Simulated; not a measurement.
The parent structure is Si (space group P6_3/mmc, No. 194; a = 3.8512 Å, c = 6.3651 Å; a cell from a computed database, its experimental status unchecked).

(Cell as relaxed with PBE.)

Levels (PAW, earlier PAW set): PBE (420 eV, no spin-orbit coupling); r2SCAN (500 eV, no spin-orbit coupling).

Each level relaxes its own structure.

| base | PBE | r2SCAN |
|---|---|---|
| volume per atom | 20.44 Å³ | 20.16 Å³ |
| lattice parameter a | 3.851 Å | 3.832 Å |
| band gap | 0.45 eV | 0.61 eV |

Perturbation: the cell is scaled by 1.0272 in all directions, atoms relaxed at fixed cell.

```json
[
 {"quantity": "smallest direct gap", "PBE": "0.78 eV", "r2SCAN": "1.13 eV"},
 {"quantity": "shift of the gap caused by the change", "PBE": "+0.16 eV", "r2SCAN": "+0.16 eV"},
 {"quantity": "band gap", "PBE": "0.61 eV", "r2SCAN": "0.77 eV"}
]
```

PBE's smallest direct gap lies 0.35 eV below r2SCAN's; PBE's band gap lies 0.16 eV below r2SCAN's; the two agree on the shift of the gap caused by the change. Neither level is exact; r2SCAN is the comparison here, not a measurement.

The cells carry an imposed strain or load. No phonon test of stability was made. This is not the structure that Si has at room temperature and ambient pressure.
